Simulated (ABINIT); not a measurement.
# Short convergence ladders for CdSe (R3m, 2 atoms in the cell)

```
CdSe
1.0
    0.00000     3.04013     3.04013
    3.04013     0.00000     3.04013
    3.04013     3.04013     0.00000
Cd Se
1 1
Direct
  0.00475   0.00475   0.00475
  0.25000   0.25000   0.25000
```

Base method: LDA (PW92), PAW (JTH v2.0 LDA PAW) (plane waves; ABINIT).

Base settings: pseudos = [Cd.LDA_PW-JTH.xml, Se.LDA_PW-JTH.xml]; ecut = 40 Ry; pawecutdg = 80 Ry; pawxcdev = 0; occopt = 3; tsmear = 0.01 eV; ngkpt = 3 3 3; nshiftk = 1; shiftk = 0 0 0; potentials = JTH v2.0 LDA PAW.

The count of work is k-points × plane waves × bands × iterations; it is no time. Core times come from one kind of shared machine, to one figure; runs under 30 s give none.

**The cutoff for other potential files**

Level: DFT, LDA (PW92), plane waves, norm-conserving pseudopotentials (PseudoDojo nc-sr-04 LDA standard).

In this ladder: pseudos = [Cd.upf, Se.upf]; pawecutdg = default; pawxcdev = default; nband = 24; potentials = PseudoDojo nc-sr-04 LDA standard.

The second cell is the first with its lattice scaled by 0.98.

The mesh stays at the base's, so the ladder's end is converged at best in this setting alone.

Only quantities that move along the ladder and can be compared are tabulated; the gap is left out on so coarse a mesh.

```csv
ecut,free energy less the last step's (meV/atom),energy of the compressed cell less the first (meV/atom),pressure (GPa),largest difference of a force vector from the last step's (eV/Å),count of work / last,core time / last (rough)
46 Ry,18419.07,315.98,-468.31,0.056,0.088,–
56 Ry,3976.42,19.39,-139.60,0.033,0.13,–
72 Ry,277.45,6.04,-13.71,0.001,0.19,0.3
86 Ry,22.95,7.06,-2.40,0.000,0.24,0.2
102 Ry,1.71,7.51,-1.01,0.000,0.31,0.4
122 Ry,1.11,7.52,-0.97,0.000,0.41,0.6
152 Ry,0.69,7.52,-0.98,0.000,0.60,0.3
204 Ry,0.00,7.51,-0.97,0.000,1.0,1
```

Coarsest ecut that holds the pressure within 0.05 GPa of the last step, with all finer ones: 102 Ry, at 0.31 of the last step's count of work and about 0.4 of the last step's time; the step before is off by 1.4 GPa.

Coarsest ecut that holds the energy of the compressed cell less the first within 1 meV/atom of the last step, with all finer ones: 86 Ry, at 0.24 of the last step's count of work and about 0.2 of the last step's time; the step before is off by 1.5 meV/atom.

Coarsest ecut that holds the forces within 0.005 eV/Å of the last step, with all finer ones: 72 Ry, at 0.19 of the last step's count of work and about 0.3 of the last step's time; the step before is off by 0.033 eV/Å.

The energy difference between the two cells stays within 1 meV/atom of the last step's from 86 Ry on, the total only from 152 Ry on: much of the error is common to both cells and cancels.

At the lowest cutoff the pressure lies 467 GPa under the last step's, the usual sign of Pulay stress in an incomplete plane-wave basis.

**The relaxed cell against the cutoff**

On CdSe (F-43m, 2 atoms in the cell): atoms on their sites.

In this ladder: ionmov = 2; ntime = 40; tolmxf = 0.0002 Ha/bohr; optcell = 2; dilatmx = 1.08; ecutsm = 0.5 Ha. Moved along: pawecutdg.

The mesh stays at the base's, so the ladder's end is converged at best in this setting alone.

Only quantities that move along the ladder and can be compared are tabulated; the gap is left out on so coarse a mesh.

| ecut | relaxed volume (Å³/atom) | relaxation steps | core time / last (rough) |
|---|---|---|---|
| 20 Ry | 28.441 | 4 | – |
| 24 Ry | 27.580 | 4 | – |
| 28 Ry | 27.556 | 3 | – |
| 34 Ry | 27.541 | 3 | 0.5 |
| 40 Ry | 27.570 | 3 | – |
| 48 Ry | 27.578 | 3 | 0.6 |
| 60 Ry | 27.545 | 3 | 0.8 |
| 80 Ry | 27.571 | 3 | 1 |

Coarsest ecut that holds the relaxed volume within 0.055 Å³/atom of the last step, with all finer ones: 24 Ry; the step before is off by 0.87 Å³/atom.

At the lowest cutoff the cell relaxes to a volume 3.2 % larger than at the highest.

On the base run: the starting cell has typed, rounded lattice constants, without a prior relaxation at this level. Its lattice was rescaled by up to half a per cent. One atom was moved a little off its site on purpose.
